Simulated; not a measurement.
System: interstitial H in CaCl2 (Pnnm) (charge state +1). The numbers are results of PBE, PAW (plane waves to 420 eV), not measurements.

Settings: 72 host sites, the relaxed PBE lattice, the Γ point alone, smearing 0.01 eV, spin-restricted, no image-charge correction. Energies are static. The charge state is imposed; whether it is stable for some Fermi level was not computed. Sites that were not tried may lie lower.

Barriers: single points on a 2×2×2 k-point mesh shifted by half a step at the bands' geometries.

Relaxed starting cell (atoms counted from 1):

```
Ca24Cl48H
1.0
   12.86348     0.00000     0.00000
    0.00000    12.96449     0.00000
    0.00000     0.00000    12.58357
Ca Cl H
24 48 1
Direct
  0.24008   0.26734   0.16687
  0.25150   0.25201   0.50016
  0.25155   0.25196   0.83351
  0.25588   0.73812   0.16684
  0.25007   0.74768   0.50071
  0.25000   0.74766   0.83295
  0.75119   0.24728   0.16683
  0.74871   0.24868   0.50045
  0.74868   0.24868   0.83319
  0.75006   0.75201   0.16681
  0.75420   0.74942   0.50108
  0.75418   0.74939   0.83256
  0.00099   0.00433   0.99558
  0.00106   0.00423   0.33806
  0.00338   0.00014   0.66682
  0.99481   0.50285   0.99832
  0.99477   0.50290   0.33534
  0.00217   0.49590   0.66683
  0.50567   0.99054   0.99055
  0.50559   0.99065   0.34308
  0.49668   0.00129   0.66680
  0.50497   0.49806   0.99916
  0.50503   0.49806   0.33453
  0.50081   0.50170   0.66682
  0.35341   0.06592   0.16674
  0.39206   0.08694   0.49702
  0.39212   0.08692   0.83668
  0.39478   0.58143   0.16684
  0.39355   0.58757   0.49810
  0.39351   0.58754   0.83557
  0.89758   0.08602   0.16686
  0.89394   0.08965   0.50149
  0.89389   0.08966   0.83214
  0.88940   0.59051   0.16679
  0.89336   0.58868   0.50328
  0.89339   0.58867   0.83042
  0.10471   0.42269   0.16685
  0.10826   0.41193   0.49699
  0.10831   0.41192   0.83667
  0.14255   0.93240   0.16675
  0.11056   0.91260   0.49875
  0.11053   0.91263   0.83496
  0.61049   0.40912   0.16681
  0.60758   0.40927   0.50148
  0.60754   0.40927   0.83223
  0.60257   0.91360   0.16684
  0.60996   0.90899   0.50614
  0.61001   0.90899   0.82746
  0.14096   0.16707   0.00161
  0.14098   0.16703   0.33207
  0.14596   0.16139   0.66687
  0.13872   0.66562   0.00162
  0.13872   0.66564   0.33205
  0.14360   0.65899   0.66682
  0.63943   0.15722   0.00229
  0.63942   0.15727   0.33135
  0.64174   0.15924   0.66682
  0.64414   0.66328   0.99967
  0.64417   0.66328   0.33396
  0.64602   0.66017   0.66683
  0.36233   0.33383   0.00323
  0.36235   0.33384   0.33046
  0.35845   0.33941   0.66685
  0.36078   0.83391   0.00101
  0.36076   0.83396   0.33263
  0.35637   0.83862   0.66687
  0.85624   0.33736   0.00019
  0.85623   0.33741   0.33344
  0.85661   0.33741   0.66685
  0.86088   0.84125   0.00192
  0.86094   0.84119   0.33170
  0.86078   0.83975   0.66685
  0.25936   0.00427   0.16669
```
Cell charge +1.

End state 1 differs by these moves (Å; atoms that move under 0.15 Å are left out):

```
atom  element     Δx     Δy     Δz
----  -------  -----  -----  -----
1          Ca   0.22   0.10  -0.19
2          Ca   0.14   0.08   0.10
14         Ca  -0.14  -0.26  -0.08
19         Ca  -0.10   0.08   0.11
25         Cl   0.31   0.32   0.22
26         Cl   0.11   0.12   0.04
30         Cl   0.10   0.13  -0.02
31         Cl   0.10   0.15   0.04
32         Cl   0.20   0.14  -0.10
37         Cl  -0.11  -0.24   0.01
38         Cl  -0.11  -0.20  -0.02
39         Cl  -0.11  -0.14  -0.02
40         Cl  -0.53  -0.39   0.01
41         Cl  -0.12  -0.12  -0.01
43         Cl  -0.14  -0.09  -0.01
47         Cl  -0.12  -0.11   0.00
48         Cl  -0.12  -0.05   0.11
49         Cl   0.16  -0.13   0.05
50         Cl   0.40  -0.44  -0.13
51         Cl   0.09  -0.10  -0.08
52         Cl   0.12  -0.17  -0.02
53         Cl   0.12  -0.17   0.03
56         Cl   0.13  -0.08   0.03
57         Cl   0.11  -0.11   0.00
61         Cl  -0.03   0.15  -0.21
62         Cl  -0.16   0.15   0.02
64         Cl  -0.15   0.15   0.01
65         Cl  -0.13   0.13   0.02
70         Cl  -0.12   0.09   0.01
71         Cl  -0.23  -0.01   0.04
72         Cl  -0.12   0.11  -0.04
73          H   0.00   1.15   1.30
```

Q: Give the forward and backward barriers to end state 1 at the level PBE, PAW.

A: forward 0.21 eV, backward 0.068 eV; at the saddle point atom 73 has neighbours Cl at 1.33 Å. The saddle point's order was not checked.
